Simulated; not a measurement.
The reference is VN in the rock salt structure (space group Fm-3m, No. 225; a = 4.103 Å; weakly magnetic (sensitive to the mesh)).

All numbers come from an electronic-structure code, r2SCAN, PAW, cutoff 500 eV, no spin-orbit coupling.

For the base:

```
Property       Value
--------  ----------
Density   6.25 g/cm³
```

It is then changed as follows: hydrostatic tension (pressure −1 GPa).

Q: How does this affect the density?

A: The density falls by 0.02 g/cm³, from 6.25 g/cm³ to 6.23 g/cm³.

Other magnetic orders, which the real material may have, were not ruled out. Load acts through the strain it causes; cell and atoms are relaxed under it. Whether these cells are dynamically stable was not tested. Seeded moments were not kept for the base.
